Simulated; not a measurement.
Consider LiCl in the rock salt structure (space group Fm-3m, No. 225; a = 5.0642 Å). Axes: x, y, z lie along the cube axes.

It is then changed as follows: a pure shear with ε_xy = ε_yx = 0.0143, atoms relaxed at fixed cell.

Level of theory: PBEsol, scalar-relativistic without spin-orbit coupling.

Task: Give the band edges at the high-symmetry points of the new zone, measured from its valence-band maximum.

Result: 
```json
[
 {"point": "Γ", "valence edge (eV)": "0.00", "conduction edge (eV)": "6.25"},
 {"point": "X", "valence edge (eV)": "-1.15", "conduction edge (eV)": "7.61"},
 {"point": "F₂", "valence edge (eV)": "-1.09", "conduction edge (eV)": "7.69"},
 {"point": "Σ₀", "valence edge (eV)": "-1.09", "conduction edge (eV)": "7.69"},
 {"point": "Y₀", "valence edge (eV)": "-0.89", "conduction edge (eV)": "7.96"},
 {"point": "U₀", "valence edge (eV)": "-0.89", "conduction edge (eV)": "7.96"},
 {"point": "R", "valence edge (eV)": "-0.39", "conduction edge (eV)": "6.41"},
 {"point": "W", "valence edge (eV)": "-1.24", "conduction edge (eV)": "9.43"},
 {"point": "S", "valence edge (eV)": "-0.29", "conduction edge (eV)": "6.56"},
 {"point": "T", "valence edge (eV)": "-1.29", "conduction edge (eV)": "7.69"}
]
```

The gap is 6.25 eV, direct at Γ.

The cells carry an imposed strain or load. No phonon test of stability was made. Labels are those of the standard path for the cell's own space group.
